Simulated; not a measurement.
Starting structure for the (111) surface of fcc Cu, one row in 2 of the top plane missing (bottom of the slab: a bare face, its two planes held).

```yaml
crystal:
  lattice:
    - [2.56680, 0.00000, 0.00000]
    - [-2.56680, 4.44582, 0.00000]
    - [0.00000, 0.00000, 26.50000]
  atoms:
    - { symbol: Cu, position: [0.33333, 0.83333, 0.30228] }
    - { symbol: Cu, position: [0.33333, 0.33333, 0.30228] }
    - { symbol: Cu, position: [0.66667, 0.66667, 0.38137] }
    - { symbol: Cu, position: [0.66667, 0.16667, 0.38137] }
    - { symbol: Cu, position: [0.00000, 0.50000, 0.46046] }
    - { symbol: Cu, position: [0.00000, 0.00000, 0.46046] }
    - { symbol: Cu, position: [0.33333, 0.33333, 0.53954] }
    - { symbol: Cu, position: [0.33333, 0.83333, 0.53954] }
    - { symbol: Cu, position: [0.66667, 0.16667, 0.61863] }
    - { symbol: Cu, position: [0.66667, 0.66667, 0.61863] }
    - { symbol: Cu, position: [0.00000, 0.50000, 0.69772] }
```

Method: PBE (plane waves to 420 eV, PAW).

Model: 11-atom slab, 10.5 Å thick at the start with caps and adatoms (thin: gaps and levels are the slab's own), 17x9x1 mesh, Fermi-Dirac 0.1 eV, dipole correction, 4 atoms held, the rest relaxed; no symmetry held; no spin, no spin-orbit, no U. Held atoms (counted from 1): 1, 2, 3, 4.

Problem. Which atoms move most when this structure relaxes, how far, and what energy is gained?

Solution. the energy falls by 0.062 eV. It is one candidate, not shown to be the stable structure of the face. Moves over a fifth of the largest (Å, atoms counted from 1):

```
atom    Δx    Δy     Δz
----  ----  ----  -----
Cu11  0.00  0.05  -0.19
Cu10  0.00  0.02  -0.04
```

Path of the relaxation:

| step | E − E_final (eV) | largest force component (eV/Å) |
|---|---|---|
| 1 | 0.062 | 0.676 |
| 2 | 0.020 | 0.398 |
| 3 | 0.001 | 0.088 |
| 5 | 0.000 | 0.009 |
